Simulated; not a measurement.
PbI2 (R-3m, No. 166, 6 atoms in the cell; start mp-540789), treated with PBEsol (plane waves, PAW).

Input file:

Input:
```yaml
crystal:
  lattice:
    - [2.2700023651, 1.3105864765, 14.1970700894]
    - [-2.2700023651, 1.3105864765, 14.1970700894]
    - [0.0, -2.6211729531, 14.1970700894]
  atoms:
    - { symbol: Pb, position: [0.0, 0.0, 0.0] }
    - { symbol: Pb, position: [0.5, 0.5, 0.5] }
    - { symbol: I, position: [0.8770790859, 0.8770790859, 0.8770790859] }
    - { symbol: I, position: [0.1229209141, 0.1229209141, 0.1229209141] }
    - { symbol: I, position: [0.7104090416, 0.7104090416, 0.7104090416] }
    - { symbol: I, position: [0.2895909584, 0.2895909584, 0.2895909584] }
basis:
  ecutwfc: 520
  ecutrho_ratio: 4
  xc_grid: 2
kpoints:
  mp_grid: { grid: [8, 8, 8] }
  band_path:
    path:
      - [0.0, 0.0, 0.0]
      - [0.5, 0.5, 0.5]
      - [0.536406, 0.463594, 0.5]
      - [0.572812, 0.427188, 0.5]
      - [0.609217, 0.390783, 0.5]
      - [0.645623, 0.354377, 0.5]
      - [0.682029, 0.317971, 0.5]
      - [0.718435, 0.281565, 0.5]
      - [0.754841, 0.245159, 0.5]
      - [0.791246, 0.208754, 0.5]
      - [0.827652, 0.172348, 0.5]
      - [0.5, -0.172348, 0.172348]
      - [0.5, -0.129261, 0.129261]
      - [0.5, -0.086174, 0.086174]
      - [0.5, -0.043087, 0.043087]
      - [0.5, 0.0, 0.0]
      - [0.428571, 0.0, 0.0]
      - [0.357143, 0.0, 0.0]
      - [0.285714, 0.0, 0.0]
      - [0.214286, 0.0, 0.0]
      - [0.142857, 0.0, 0.0]
      - [0.071429, 0.0, 0.0]
      - [0.037353, -0.037353, 0.0]
      - [0.074705, -0.074705, 0.0]
      - [0.112058, -0.112058, 0.0]
      - [0.149411, -0.149411, 0.0]
      - [0.186763, -0.186763, 0.0]
      - [0.224116, -0.224116, 0.0]
      - [0.261469, -0.261469, 0.0]
      - [0.298821, -0.298821, 0.0]
      - [0.336174, -0.336174, 0.0]
      - [0.663826, 0.0, 0.336174]
      - [0.62287, 0.0, 0.37713]
      - [0.581913, 0.0, 0.418087]
      - [0.540957, 0.0, 0.459043]
      - [0.5, 0.0, 0.5]
      - [0.4375, 0.0, 0.4375]
      - [0.375, 0.0, 0.375]
      - [0.3125, 0.0, 0.3125]
      - [0.25, 0.0, 0.25]
      - [0.1875, 0.0, 0.1875]
      - [0.125, 0.0, 0.125]
      - [0.0625, 0.0, 0.0625]
    npoints: 1
hamiltonian:
  xc: pbesol
  dispersion: none
  pseudopotentials: { paw: { folder: ./paw }, kind: paw }
scf:
  occupations: { method: fermi_dirac, width: 0.01 }
  convergence: { dr2_threshold: 0.0000000006 }
output:
  forces: true
  stress: true
  eigenvalues: true
  write_bands: true
```

Output (set-up and result lines):

```
Crystal: 6 atoms, lattice volume = 253.421 Å³
Basis set: ecut = 520 eV, 6869 PW (Γ), FFT grids on a1−a3, a2−a3, a3, exchange–correlation on 72×72×216 points (8 copies of the dense FFT grid, shifted against one another)
Bands: 58, of which v1, the nominal top of the filled ones, is band 48 counted from 1 (47 counted from 0)
Symmetry: 12 space group operations
Space group: R-3m (ITA 166), of the structure as read, at distance tolerance 6.3e-5 Å
k-points: 65 of 512
Initial density: superposition of atomic densities (chi_scale 0.1, normalization cell, long waves kept (reshape's long-wave potential 0.06 eV rms))
Functional: x = pbesol(κ = 0.804, μ = 0.12345679012345678), c = pbesol(β = 0.046)
SCF iter   1: F=—  HF=-53247.649855 eV  |F-HF|=—  |Δ(HF+E_count)|=         —  Δρ=1.20e-2  dr2=6.06e-1
SCF iter   2: F=—  HF=-53247.536364 eV  |F-HF|=—  |Δ(HF+E_count)|=   1.13e-1  Δρ=5.86e-3  dr2=7.39e-2
  ...
SCF iter   9: F=—  HF=-53247.556840 eV  |F-HF|=—  |Δ(HF+E_count)|=   2.06e-8  Δρ=7.42e-7  dr2=4.33e-9
SCF iter  10: F=-53247.556840 eV  HF=-53247.556840 eV  |F-HF|=2.76e-10  |Δ(HF+E_count)|=   3.09e-9  Δρ=2.22e-7  dr2=3.01e-10
SCF 1 converged in 10 iterations: F = -53247.556840 eV  dr2 = 3.01e-10
SCF converged after 10 iterations
Free energy (F): -53247.556840 eV
Internal energy: -53247.556840 eV  (E = F + TS)
E sigma→0 (E₀):  -53247.556840 eV
Fermi energy:    6.092242 eV
--- Forces (eV/Å), atoms counted from 1 ---
  atom   1  Pb     0.00000000     0.00000000     0.00000000
  atom   2  Pb     0.00000000     0.00000000     0.00000000
  atom   3  I      0.00000000     0.00000000    -0.00104413
  atom   4  I      0.00000000    -0.00000000     0.00104413
  atom   5  I      0.00000000     0.00000000    -0.00094101
  atom   6  I      0.00000000    -0.00000000     0.00094101
--- Stress (GPa, compression-positive) ---
       -0.001916       0.000000       0.000000
        0.000000      -0.001916       0.000000
        0.000000       0.000000      -0.002011
  P = ⅓ Tr σ = -0.0019 GPa (-0.019 kbar)
```

The PAW data were made under PBE.

The result took roughly 60 core-seconds.

A start named mp-… is a Materials Project structure, which need not be a measured phase.

The program is a code for electronic structure.
